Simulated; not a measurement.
The parent structure is TiC in the rock salt structure (space group Fm-3m, No. 225; a = 4.333 Å; relaxed with 0.1 eV smearing). Axes: x, y, z lie along the cube axes.

The values are results of PBE (PAW; 420 eV plane waves; no SOC), not measurements.

Perturbation: biaxial strain −1.25 %, plane normal [111], relaxed out of plane (Cartesian); in-plane vectors clamped, the third vector and the atoms free.

Predict the new ratio −ε⊥/ε∥.

The ratio −ε⊥/ε∥ is 0.58.

Predict the new in-plane stress.

The mean in-plane stress (compression positive) amounts to +7.0 GPa.

No phonon test of stability was made. The final runs are not spin-polarised.
